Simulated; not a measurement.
## SiC (zinc blende, 3C), cut as [110] wire, round, 2.33 nm across, 6 periods a cell, H-ended

Calculation: PBE, support functions at accuracy medium on the grid of 420 eV (PAW).

Basis: localised support functions (accuracy medium) on a full density matrix. k-points: zone centre alone; occupations: fixed; spin polarisation not allowed. No spin-orbit coupling.

 The period along the axis is held at the bulk value.

Levels round the gap, from the highest filled one. The participation number counts the atoms that a level spreads over, the last column its weight on the ending.

```json
[
 {"level": "filled, level 1595", "E (eV)": "(withheld)", "participation number": "119", "weight": "0.10"},
 {"level": "filled, level 1596", "E (eV)": "-0.20", "participation number": "119", "weight": "0.10"},
 {"level": "filled, level 1597", "E (eV)": "-0.20", "participation number": "373", "weight": "0.05"},
 {"level": "filled, level 1598", "E (eV)": "-0.15", "participation number": "381", "weight": "0.03"},
 {"level": "filled, level 1599", "E (eV)": "-0.15", "participation number": "335", "weight": "0.02"},
 {"level": "filled, level 1600", "E (eV)": "-0.06", "participation number": "294", "weight": "0.02"},
 {"level": "filled, level 1601", "E (eV)": "0.00", "participation number": "319", "weight": "0.02"},
 {"level": "filled, level 1602", "E (eV)": "0.00", "participation number": "398", "weight": "0.02"},
 {"level": "empty, level 1603", "E (eV)": "(withheld)", "participation number": "466", "weight": "0.03"},
 {"level": "empty, level 1604", "E (eV)": "1.87", "participation number": "473", "weight": "0.03"},
 {"level": "empty, level 1605", "E (eV)": "1.89", "participation number": "452", "weight": "0.02"},
 {"level": "empty, level 1606", "E (eV)": "2.07", "participation number": "434", "weight": "0.04"},
 {"level": "empty, level 1607", "E (eV)": "2.25", "participation number": "420", "weight": "0.05"},
 {"level": "empty, level 1608", "E (eV)": "2.27", "participation number": "494", "weight": "0.06"},
 {"level": "empty, level 1609", "E (eV)": "2.32", "participation number": "453", "weight": "0.05"},
 {"level": "empty, level 1610", "E (eV)": "(withheld)", "participation number": "398", "weight": "0.06"}
]
```

Question: Some entries are withheld; supply them.

Answer: 
- empty, level 1603, E (eV): 1.76
- empty, level 1610, E (eV): 2.45
- filled, level 1595, E (eV): -0.20
